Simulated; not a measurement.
Results of PBE (PAW) for CsCl-type TiRu.

Numerical settings: plane-wave cutoff 500 eV, no spin polarisation, scalar-relativistic PAW data made under PBE.

Computed at the level's own relaxed cell.

### Question
Give the computed equilibrium volume per atom and equilibrium lattice constant a.

### Answer

- equilibrium volume per atom = 14.63 Å³/atom
- equilibrium lattice constant a = 3.081 Å

The computed numbers hold no vibrational or temperature effects.

Cost on a shared machine: about 40 core-seconds (a rough figure).
